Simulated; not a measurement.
Take CdTe in the zinc blende structure (space group F-43m, No. 216; a = 6.6180 Å) as the base. Axes: x, y, z lie along the cube axes.

(Cell as relaxed with PBE.)

Levels (PAW): PBE (420 eV, no SOC); r2SCAN (500 eV, without spin-orbit coupling).

Each level relaxes its own structure.

```csv
base,PBE,r2SCAN
volume per atom,36.23 Å³,35.25 Å³
lattice parameter a,6.618 Å,6.558 Å
band gap,0.59 eV,1.17 eV
```

Now apply this change: a pure shear with ε_yz = ε_zy = 0.0228, atoms relaxed at fixed cell.

```json
[
 {"quantity": "shortest interatomic distance", "PBE": "2.856 Å", "r2SCAN": "2.832 Å"},
 {"quantity": "stress (xx, yy, zz, yz, xz, xy; compression positive)", "PBE": "(-0.01, 0.01, 0.01, -0.85, 0.00, 0.00) GPa", "r2SCAN": "(-0.02, 0.00, 0.00, -0.91, 0.00, 0.00) GPa"},
 {"quantity": "shift of the gap caused by the change", "PBE": "-0.11 eV", "r2SCAN": "-0.14 eV"},
 {"quantity": "band gap", "PBE": "0.47 eV", "r2SCAN": "1.03 eV"},
 {"quantity": "energy relative to the base (free energy F)", "PBE": "+4.4 meV/atom", "r2SCAN": "+4.5 meV/atom"}
]
```

PBE's shortest interatomic distance lies 0.024 Å above r2SCAN's (0.8 %); PBE's shift of the gap caused by the change lies 0.023 eV above r2SCAN's; PBE's band gap lies 0.56 eV below r2SCAN's. Neither level is exact; r2SCAN is the comparison here, not a measurement.

Spin-orbit coupling, missing from the scalar runs, can matter with Te. The cells carry an imposed strain or load. No phonon test of stability was made.
